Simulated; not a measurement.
Input and output of a self-consistent single point for KF (Fm-3m, 2 atoms in the cell) (unnamed code).

Computed with PBE0, PAW files made with PBE (plane waves; the unnamed code).

```
KF
1.0
    0.00000     2.68919     2.68919
    2.68919     0.00000     2.68919
    2.68919     2.68919     0.00000
K F
1 1
Direct
  0.00000   0.00000   0.00000
  0.50000   0.50000   0.50000
```

Reference input (self-consistent single point, DFT, PBE0, plane waves, PAW files made with PBE): basis.ecutwfc = 30.9 Ry; kpoints.mp_grid.grid = 6 6 6; hamiltonian.xc = pbe0; hamiltonian.pseudopotentials = {kind: paw} (the program's default PAW files); scf.occupations.method = fixed. This run's input differs from it in these lines:

```diff
@@ -17,2 +17,3 @@
   occupations: { method: fixed }
+  exx: { singularity: regularized }
 output:
```

Log, with long lists cut:

```
   [... inner SCF lines left out ...]
SCF 1 stopped early in 5 iterations: F = -2348.805445 eV  dr2 = 3.90e-4
Functional: x = 0.75 pbe(κ = 0.804, μ = 0.2195149727645171) + 0.25 exact, c = pbe(β = 0.06672455060314922)
Exchange kernel: α = 0.2500, full range, Gygi–Baldereschi correction, v(0) = 17187.9034 eV·Å³, q-mesh 6×6×6, nearest image of the exchange supercell L = 22.82 …
SCF 2 stopped early in 7 iterations: F = -2349.842710 eV  dr2 = 2.27e-7
hybrid outer 1: dexx = +4.767e-3 eV, tail = 7.60e-6 eV
Exchange kernel: α = 0.2500, full range, Gygi–Baldereschi correction, v(0) = 17187.9034 eV·Å³, q-mesh 6×6×6, nearest image of the exchange supercell L = 22.82 …
SCF 3 converged in 4 iterations: F = -2349.842851 eV  dr2 = 3.04e-9
hybrid outer 2: dexx = +1.532e-7 eV, tail = 1.06e-8 eV, Δε = 1.40e-3 eV (about 5.45e-5 eV left of the loop's levels)
hybrid SCF converged: 2 outer / 11 inner (+5 warm-up), last move |dexx| = 1.53e-7 eV, tail = 1.06e-8 eV
Stability not checked (fock_operator)
Free energy (F): -2349.842851 eV
Frozen-core exchange: fock
Internal energy: -2349.842851 eV  (E = F + TS)
E sigma→0 (E₀):  -2349.842851 eV
Fermi energy:    -0.685392 eV
--- Forces (eV/Å), atoms counted from 1 ---
  atom   1  K     -0.00000000     0.00000000    -0.00000000
  atom   2  F      0.00000000     0.00000000     0.00000000
--- Stress (GPa, compression-positive) ---
       -0.221501       0.000000       0.000000
        0.000000      -0.221501      -0.000000
        0.000000       0.000000      -0.221501
  P = ⅓ Tr σ = -0.2215 GPa (-2.215 kbar)
  The stress holds the Pulay correction. Without it, at fixed plane waves, as pw.x and ABINIT print it: P = -0.2898 GPa
```

The run converged, with 16 iterations in all over 3 SCF loops. Against the reference run the pressure hardly changes (-0.20 to -0.22 GPa) and the gap on the mesh hardly changes (8.849 to 8.853 eV).

The starting cell comes from a database of computed structures (which also holds hypothetical and non-ambient phases and stackings), without a prior relaxation at this level. Its lattice was rescaled by a random factor within 2.5 % of one. The unnamed code's pressure includes its estimate of the finite-basis (Pulay) stress.

Keys are those of the unnamed code.
